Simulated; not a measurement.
Diamond (C, lowered to I4_1/amd by the stress), the program with r2SCAN, rigid bands: Condition of this run: uniaxial stress along [001] of 33 GPa (compression positive) (the target of the relaxation). band gap 3.45 eV, N_c = 1.73e19 cm⁻³ and N_v = 4.93e18 cm⁻³ at 300 K, conductivity masses along z (a = (0.00, 1.78, 1.72) Å; b = (1.78, 0.00, 1.72) Å; c = (1.78, 1.78, 0.00) Å) of 1.48 mₑ (electrons) and 0.596 mₑ (holes). Take k_BT = 0.02585 eV.

Q: Find the intrinsic carrier density and the intrinsic Fermi level.

A: n_i = √(N_c N_v) exp(−E_g/2k_BT) = 9.24e18 × exp(−66.73) = 9.7e-11 cm⁻³. The level lies (k_BT/2) ln(N_v/N_c) = -16 meV from mid-gap (positive towards the conduction band). Each 0.1 eV added to the gap lowers n_i by a factor of 6.9.

Q: What built-in voltage has an abrupt junction with N_A = 1e17 and N_D = 1e18 cm⁻³, all dopants ionised?

A: V_bi = E_g/e − (k_BT/e) ln(N_c N_v/(N_A N_D)) = 3.45 − 0.02585 × 6.75 = 3.28 V. It follows the computed gap one for one.

Q: A film of it is 8 nm thick, with its normal along the direction named. Estimate the confinement energies in an infinite well.

A: ħ²π²/(2m t²) = 0.376 eV·nm²/(m/mₑ × t²) gives 3.97 meV for electrons and 9.86 meV for holes, so the gap would widen to about 3.46 eV. Finite barriers and nonparabolic bands lower this, and with several valleys or bands the heaviest mass along the normal sets the lowest level, not this average.

Rigid, parabolic bands with the computed gap; masses take one relaxation time for all states. Spin-orbit coupling is left out. Geometry: cell and atoms relaxed with PBEsol.
